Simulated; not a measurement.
Adsorption energy and surface dipole of F on the 1x1 (110) surface of zinc-blende GaAs (cut with top plane As + Ga), one in a 2x1 cell, started at the site 'top As', worked from the runs' numbers; total energies count from the potentials' own zero.

Method: RPBE, at the PBE geometry (plane waves to 420 eV, PAW).

Slab: 21 atoms, 8.6 Å thick at the start under the adsorbate (thin: gaps and levels are the slab's own); k 3x4x1, smearing 0.01 eV, dipole-corrected; single point; on the structure that PBE left under its start's symmetry; spin-polarised, no spin-orbit, no U, no dispersion correction. The slab shows no gap on its mesh. The starting moment vanished. The program's check for a lower electronic state was not made.

```tsv
quantity	value
slab with the adsorbate	-87319.804 eV
clean slab, same cell and mesh	-86510.509 eV
reference, ½ F2(g)	-807.793 eV
area of the cell	46.69 Å²
change of the step from the bottom to the top vacuum level	0.355 eV
```

### Question
What is the adsorption energy against this reference?

### Answer
E(slab + adsorbate) − E(slab) − E(reference) = -1.50 eV, so in this state the adsorbate is more stable than in the reference, at a coverage of 2.14 a nm².

### Question
What dipole does adsorption add to the slab along the outward normal (Helmholtz relation, ε₀ = 0.005526 e/(V·Å))?

### Answer
p = −ε₀·A·ΔV = -0.092 e·Å = -0.44 D; its negative end points to the vacuum, which raises the vacuum level.
